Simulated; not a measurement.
Consider NbN in the rock salt structure (space group Fm-3m, No. 225; relaxed with 0.1 eV smearing).

```xyz
2
Lattice="0.0000 2.2059 2.2059 2.2059 0.0000 2.2059 2.2059 2.2059 0.0000" Properties=species:S:1:pos:R:3 pbc="T T T"
N      0.0000     0.0000     0.0000
Nb     2.2059     2.2059     2.2059
```

Cartesian axes are those of the cell as printed.

Method: r2SCAN/PAW, spin-orbit coupling left out.

Before the change:

The space group is Fm-3m (No. 225) and the pressure is 0.0 GPa. The shortest interatomic distance comes out as 4.169 bohr.

One thing is altered: uniaxial strain ε_zz = −0.47 %, all other strain components held at zero, atoms relaxed at fixed cell.

### Question
Predict the new energy relative to the base, space group, pressure and shortest interatomic distance.

### Answer
The energy increases by 0.5 meV/atom; the space group changes from Fm-3m (No. 225) to I4/mmm (No. 139); the pressure goes from zero to 1.6 GPa; the shortest interatomic distance decreases by 0.020 bohr (4.169 bohr → 4.149 bohr).

Relaxations keep the symmetry of their start, so a distortion to a lower symmetry or another phase is not found.
